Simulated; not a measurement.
Step by step: energy of configuration A over configuration B

This concerns the energy of configuration A over configuration B. The value is E(A) − E(B).

A: a slab of Ag (fcc, Fm-3m) cut along (111), 18 atoms, hexagonal cell of 4.99 Å (21.6 Å²), symmetry P1 within 0.02 Å, 10.4 Å thick under 16 Å of vacuum, in-plane vectors held at the crystal's; planes from bottom to top: Ag3 × 4 | H | H3O2, its two faces unlike (dipole correction applied); added, foreign or displaced atoms, above the top plane: H2O with no bond to the solid, its nearest contact O···Ag 2.91 Å; H2O bound through H to 1 Ag at 2.31 Å; spin state with PBE: run without spin.

B: a slab of Ag (fcc, Fm-3m) cut along (111), 18 atoms, hexagonal cell of 4.99 Å (21.6 Å²), symmetry P1 within 0.02 Å, 11.3 Å thick under 16 Å of vacuum, in-plane vectors held at the crystal's; planes from bottom to top: Ag3 × 4 | H3O2 | H, its two faces unlike (dipole correction applied); added, foreign or displaced atoms, above the top plane: H2O with no bond to the solid, its nearest contact O···Ag 3.04 Å; H2O with no bond to the solid, its nearest contact O···Ag 3.28 Å; spin state with PBE: run without spin.

Setting: static, neutral cells (PAW) whose structures rest at the PBE+D3(BJ) level. The program runs with its PAW set soft_1. Other levels take these structures. The lattices are those relaxed with PBE+D3(BJ), so at other levels the solids can be strained, which adds to the spread. The D3(BJ) term computed with PBE is taken off here, and RPBE was run without dispersion, so neither column holds any. Space groups of crystals are read within 0.01 Å.

Total energies of the cells in eV, at zero smearing width. They compare only within one column; the weights balance every element.

| cell | atoms | weight | PBE | RPBE |
|---|---|---|---|---|
| A: Ag(111) slab with 2 H2O | 18 | +1 | -92284.55594 | -92384.58517 |
| B: Ag(111) slab with 2 H2O | 18 | −1 | -92284.51842 | -92384.58067 |

PBE: (-92284.55594) − (-92284.51842) = -0.038 eV.

RPBE: (-92384.58517) − (-92384.58067) = -0.004 eV.
